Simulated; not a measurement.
Consider a periodic stack without vacuum, tetragonal ZrO2 (1 1 0) on monoclinic HfO2 (1 0 0) (film strained to the substrate, faces as cut): substrate slab Hf8O20, film Zr10O16, surface cells [[0, 1], [-1, 0]] and [[1, 0], [0, 1]], film strained by +1.3 and +1.8 %, faces O/O and Zr/Zr as cut (like faces can put a slab off its formula). Its start:

```xyz
54
Lattice="5.3469 0.0015 -0.2448 0.0009 5.2118 0.0538 -1.5287 1.5531 23.3045" Properties=species:S:1:pos:R:3 pbc="T T T"
Hf     1.6407     2.9079     4.6807
Hf    -0.2725     2.5052     1.9645
Hf     2.4033     0.3367     1.8193
Hf     4.3141     5.0826     4.5878
O      2.5342     4.3926     3.5891
O      4.1817     1.0300     2.8213
O      1.5054     1.7855     2.9529
O     -0.1354     3.6311     3.6939
O      3.5461     1.4598     0.3930
O      3.7661     4.0072     0.8830
O      1.0927     4.0692     1.0050
O      0.8706     1.4140     0.5157
Hf     1.2069     2.7758     9.7826
Hf     4.4807     2.4753     6.9234
Hf     1.7892     5.4787     6.9541
Hf     3.5601     5.0215     9.6779
O      2.0325     4.1464     8.5181
O      3.4768     1.0436     7.9730
O      0.8021     1.5326     8.1789
O      4.7281     3.6069     8.6722
O      2.9455     1.4155     5.5035
O      3.1844     3.9456     6.0140
O      0.4858     4.0005     6.1390
O      0.2669     1.3591     5.6666
O      2.6938     1.5311    10.6172
O      2.2987     4.1040    11.0315
O      5.3832     2.8388    11.2147
O      4.9364     0.2459    11.1060
Zr     3.9577     1.7752    12.2893
Zr     0.9511     4.3921    12.6141
Zr     3.7309     4.3538    14.7708
Zr     1.3844     1.7715    14.8863
O     -0.2584     3.1608    13.9308
O      2.3782     2.9885    13.4977
O     -0.0997     5.7727    13.9547
O      2.6195     5.6041    13.4535
Zr     4.0960     1.6255    17.4213
Zr     1.1826     4.3552    17.6044
O     -0.6350     5.1287    16.6548
O      2.0551     5.2099    15.9699
O      0.5854     2.5492    16.5384
O      3.2228     2.5638    15.8466
Zr     4.0699     4.1625    19.8723
Zr     1.4583     1.9105    19.9717
O     -0.1535     2.9657    18.8265
O      2.5648     3.0751    18.5606
O      0.2531     5.5869    19.0563
O      2.8869     5.6610    18.7803
Zr     3.3963     1.4873    22.7005
Zr     0.7196     4.5048    22.8309
O     -0.9877     5.3470    21.8016
O      1.7042     5.8871    21.6786
O      0.5064     3.3160    21.1593
O      3.1687     2.7190    21.0146
```

The start was prepared with a machine-learned potential and then 14 earlier steps of this relaxation, so it is already near the minimum. The result is one local minimum, with the in-plane cell held and forces under 0.04 eV/Å; the film can end far from its bulk form.

Computed with PBE (plane waves to 420 eV, PAW). Scalar-relativistic, without spin–orbit coupling; the runs are not spin-polarised; PBE gaps are too small against experiment. Its k-point mesh 4×5×1, Fermi–Dirac width 0.05 eV.

Problem. Predict the relaxed interface.

Solution. 
```
Item                                                                                       Result
--------------------------------------------------------------------------------  ---------------
interface area                                                                            27.9 Å²
period                                                                                    23.20 Å
gaps between the outermost planes at the two interfaces                           1.03 and 0.91 Å
Hf–Zr contacts across the interfaces within 1.22 times the sum of covalent radii  14, mean 3.61 Å
O–Zr contacts across the interfaces within 1.22 times the sum of covalent radii   14, mean 2.18 Å
```
